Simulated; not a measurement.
A set of related cells and their work function (top / bottom face where they differ).

Cell A: a slab of Ir (fcc, Fm-3m) cut along (111), 46 atoms, hexagonal cell of 8.21 Å (58.4 Å²), symmetry P3m1 within 0.02 Å, 10.2 Å thick under 16 Å of vacuum, in-plane vectors held at the crystal's; planes from bottom to top: Ir9 × 5 | O; added, foreign or displaced atoms, above the top plane: O bound to 3 Ir at 2.05 Å; spin state with PBE: run without spin, k-point mesh 5×5×1.
```
Ir45O
1.0
    8.21323     0.00000     0.00000
    4.10661     7.11286     0.00000
    0.00000     0.00000    26.38122
Ir O
45 1
Direct
  0.88912   0.22210   0.30525
  0.22210   0.22210   0.30525
  0.55571   0.22191   0.30531
  0.88943   0.55447   0.30539
  0.22191   0.55571   0.30531
  0.55571   0.55571   0.30531
  0.88943   0.88943   0.30539
  0.22210   0.88912   0.30525
  0.55447   0.88943   0.30539
  0.99949   0.99949   0.38835
  0.33435   0.99949   0.38835
  0.66671   0.99991   0.38829
  0.99949   0.33435   0.38835
  0.33350   0.33350   0.38806
  0.66634   0.33350   0.38806
  0.99991   0.66671   0.38829
  0.33350   0.66634   0.38806
  0.66671   0.66671   0.38829
  0.11111   0.11111   0.47133
  0.44389   0.11113   0.47298
  0.77832   0.11113   0.47298
  0.11113   0.44389   0.47298
  0.44444   0.44444   0.47265
  0.77832   0.44389   0.47298
  0.11113   0.77832   0.47298
  0.44389   0.77832   0.47298
  0.77778   0.77778   0.47267
  0.88701   0.22316   0.55754
  0.22316   0.22316   0.55754
  0.55520   0.22293   0.55680
  0.88920   0.55494   0.55716
  0.22293   0.55520   0.55680
  0.55520   0.55520   0.55680
  0.88920   0.88920   0.55716
  0.22316   0.88701   0.55754
  0.55494   0.88920   0.55716
  0.00000   0.00000   0.63967
  0.33333   0.00000   0.63967
  0.66925   0.99483   0.64002
  0.00000   0.33333   0.63967
  0.33033   0.33033   0.64276
  0.67268   0.33033   0.64276
  0.99483   0.66925   0.64002
  0.33033   0.67268   0.64276
  0.66925   0.66925   0.64002
  0.44444   0.44444   0.69047
```

Cell B: a slab of Ir (fcc, Fm-3m) cut along (111), 21 atoms, hexagonal cell of 5.48 Å (26.0 Å²), symmetry P3m1 within 0.02 Å, 10.1 Å thick under 16 Å of vacuum, in-plane vectors held at the crystal's; planes from bottom to top: Ir4 × 5 | O; added, foreign or displaced atoms, above the top plane: O bound to 3 Ir at 2.05 Å; spin state with PBE: run without spin, k-point mesh 10×10×1.
```
Ir20O
1.0
    5.47549     0.00000     0.00000
    2.73774     4.74191     0.00000
    0.00000     0.00000    26.38122
Ir O
20 1
Cartesian
  5.47549   1.58064   8.05599
  2.73774   1.57525   8.05418
  6.83969   3.95429   8.05418
  4.11128   3.95429   8.05418
  0.00000  -0.00010  10.24207
  2.73774   0.00000  10.24471
  1.36896   2.37101  10.24207
  4.10653   2.37101  10.24207
  1.37309   0.78788  12.47114
  4.10239   0.78788  12.47114
  2.73774   3.16127  12.47339
  5.47549   3.16615  12.47114
  5.47549   1.58064  14.71799
  2.73774   1.58080  14.68810
  6.84450   3.95151  14.68810
  4.10647   3.95151  14.68810
  0.00000   0.04812  16.95408
  2.73774   0.00000  16.87283
  1.32720   2.34690  16.95408
  4.14828   2.34690  16.95408
  2.73774   3.16127  18.20194
```

Cell C: a slab of Ir (fcc, Fm-3m) cut along (111), 11 atoms, oblique cell of 5.48 × 2.74 Å (13.0 Å²), symmetry Pm within 0.02 Å, 10.2 Å thick under 16 Å of vacuum, in-plane vectors held at the crystal's; planes from bottom to top: Ir2 × 5 | O; added, foreign or displaced atoms, above the top plane: O bound to 3 Ir at 2.02–2.05 Å; spin state with PBE: run without spin, k-point mesh 10×19×1.
```
CELL_PARAMETERS angstrom
      5.47549     0.00000     0.00000
      1.36887     2.37095     0.00000
      0.00000     0.00000    26.38122
ATOMIC_POSITIONS crystal
  Ir 0.83509 0.66478 0.30536
  Ir 0.33352 0.66637 0.30537
  Ir 0.00171 0.99823 0.38822
  Ir 0.50143 0.99851 0.38831
  Ir 0.16862 0.33143 0.47265
  Ir 0.67050 0.32954 0.47268
  Ir 0.83644 0.66352 0.55588
  Ir 0.33565 0.66450 0.55831
  Ir 0.99823 0.00178 0.64173
  Ir 0.48061 0.01949 0.64433
  O  0.67155 0.32853 0.69102
```

Cell D: a slab of Ir (fcc, Fm-3m) cut along (111), 6 atoms, hexagonal cell of 2.74 Å (6.5 Å²), symmetry P3m1 within 0.02 Å, 10.2 Å thick under 16 Å of vacuum, in-plane vectors held at the crystal's; planes from bottom to top: Ir × 5 | O; added, foreign or displaced atoms, above the top plane: O bound to 3 Ir at 2.02 Å; spin state with PBE: run without spin, k-point mesh 19×19×1.
```xyz
6
Lattice="2.7377 0.0000 0.0000 1.3689 2.3710 0.0000 0.0000 0.0000 26.3812" Properties=species:S:1:pos:R:3 pbc="T T T"
Ir     2.7377     1.5806     8.0662
Ir     0.0000     0.0000    10.2523
Ir     1.3689     0.7903    12.4724
Ir     2.7377     1.5806    14.7166
Ir     0.0000     0.0000    16.9865
O      1.3689     0.7903    18.2407
```

Plane-wave PAW calculations with the program, its default PAW set, cutoff 420 eV, 500 eV for r2SCAN. The structures are at rest with PBE, within the held lattices; other levels are single points on them. Neutral cells; Fermi-Dirac smearing of at most 0.10 eV in the solids, energies taken to zero width. The lattices are those relaxed with PBE, so at other levels the solids can be strained, which adds to the spread. Larger cells are relaxed from a start prepared with the learned potential CHGNet, on a coarser mesh till forces fall under 0.03 eV/Å, which some starts already meet. No structure search was made; lower ones may exist. The runs are scalar-relativistic, without spin-orbit coupling. No Hubbard U is applied. Values are for these cell sizes. A dispersion term ran beside these levels; it doesn't touch the electrons. Vacuum level less Fermi level; the slabs are metallic.

Question: Predict the work function (top / bottom face where they differ) (eV) of each cell with PBE.

Answer: 
```tsv
system	PBE
A	5.61 / 5.51
B	5.71 / 5.51
C	5.95 / 5.50
D	6.12 / 5.49
```

With PBE the top face's value is lowest for A and highest for D.

Question: And at the other levels?

Answer: 
```tsv
cell	r2SCAN
A	5.69 / 5.56
B	5.83 / 5.56
C	6.16 / 5.54
D	6.42 / 5.53
```

With r2SCAN the top face's value is lowest for A and highest for D.
